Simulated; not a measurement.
We look at the formation energy of CuCl (zinc blende, F-43m) from the elements. Reaction: Cu (fcc) + 1/2 Cl2 (gas) → CuCl (zinc blende). The sign is products less reactants. The value is per atom of the solid.

CuCl (zinc blende, F-43m), 2 atoms in the cell; spin state with PBE: run without spin, k-point mesh 12×12×12 on the run's own vectors.
```
CELL_PARAMETERS angstrom
      0.00000     2.71203     2.71203
      2.71203     0.00000     2.71203
      2.71203     2.71203     0.00000
ATOMIC_POSITIONS crystal
  Cu 0.00000 0.00000 0.00000
  Cl 0.25000 0.25000 0.25000
```

Cu (fcc, Fm-3m), 1 atom in the cell; spin state with PBE: run without spin, k-point mesh 28×28×28 on the run's own vectors. Conventional cell: a = b = c = 3.630 Å, α = β = γ = 90.00°.

An isolated Cl2 molecule (singlet) in a box of 11 × 11 × 14 Å.

Computed with an electronic-structure code (plane waves, PAW), the program's default PAW set, cutoff 420 eV. The structures are at rest with PBE; other levels are single points on them. HSE06 runs on coarser k-point meshes, mended by the PBE difference between the two meshes. Some cells are metallic or hold partly filled levels, where a hybrid on a coarse mesh is less sure. Neutral cells; Fermi-Dirac smearing of at most 0.10 eV in the solids, energies taken to zero width. The lattices are those relaxed with PBE, so at other levels the solids can be strained, which adds to the spread. A dispersion term (D3(BJ), or D4 for r2SCAN) was computed beside these levels and is taken off wherever the name lacks it. No zero-point or thermal terms. The d electrons get no Hubbard U.

**Question.** What is the computed value (PBE)?

**Answer.** -0.41 eV/atom, for Cu (fcc) + 1/2 Cl2 (gas) → CuCl (zinc blende).

**Question.** How does the value move with the functional?

**Answer.** 
| Method | value (eV/atom) | less PBE |
|---|---|---|
| HSE06 | -0.66 | -0.25 |

The levels span 0.25 eV/atom, from HSE06 (-0.66) to PBE (-0.41).

The program is a quantum-chemistry and plane-wave code.
